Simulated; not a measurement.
We look at the formation energy of MgB4 (Pnma) from the elements. Reaction: 4 B (R-3m) + Mg (hcp) → MgB4 (Pnma). A negative value means that the right-hand side lies lower. The value is per atom of the solid.

MgB4 (Pnma), 20 atoms in the cell, k-point mesh 8×6×5 on the run's own vectors.
```xyz
20
Lattice="0.0000 -4.3971 0.0000 -5.4844 0.0000 0.0000 0.0000 0.0000 -7.4243" Properties=species:S:1:pos:R:3 pbc="T T T"
Mg    -2.9927    -1.0993    -2.6896
Mg    -2.4917    -3.2978    -4.7346
Mg    -5.2339    -3.2978    -6.4018
Mg    -0.2505    -1.0993    -1.0225
B     -1.2200    -1.0993    -6.2836
B     -4.2645    -3.2978    -1.1406
B     -1.5223    -3.2978    -2.5715
B     -3.9622    -1.0993    -4.8528
B     -0.2926    -1.0993    -4.8035
B     -5.1918    -3.2978    -2.6208
B     -2.4496    -3.2978    -1.0914
B     -3.0348    -1.0993    -6.3329
B     -3.4674    -0.2552    -0.4697
B     -2.0170    -4.1419    -6.9545
B     -4.7592    -4.1419    -4.1819
B     -0.7252    -0.2552    -3.2424
B     -0.7252    -1.9434    -3.2424
B     -4.7592    -2.4537    -4.1819
B     -2.0170    -2.4537    -6.9545
B     -3.4674    -1.9434    -0.4697
```

B (R-3m), 12 atoms in the cell, k-point mesh 8×8×8 on the run's own vectors. Conventional cell: a = b = 4.899 Å, c = 12.546 Å, α = β = 90.00°, γ = 120.00°.

Mg (hcp, P6₃/mmc), 2 atoms in the cell, k-point mesh 24×24×12 on the run's own vectors. Conventional cell: a = b = 3.195 Å, c = 5.197 Å, α = β = 90.00°, γ = 120.00°.

Computed with an electronic-structure code (plane waves, PAW), the program's default PAW set, cutoff 500 eV. The structures are at rest with PBE; other levels are single points on them. Neutral cells; Fermi-Dirac smearing of at most 0.10 eV in the solids, energies taken to zero width. The lattices are those relaxed with PBE, so at other levels the solids can be strained. Larger cells are relaxed from a start prepared with the learned potential CHGNet, on a coarser mesh till forces fall under 0.03 eV/Å, which some starts already meet. A dispersion term (D3(BJ), or D4 for r2SCAN) was computed beside these levels and is taken off wherever the name lacks it. Static lattices, no vibrational contributions. The structures are the rest points that the relaxations reached, not proven lowest.

Problem. What is the computed value (r2SCAN)?

Solution. -0.17 eV/atom, for 4 B (R-3m) + Mg (hcp) → MgB4 (Pnma).

The program is a quantum-chemistry and plane-wave code.
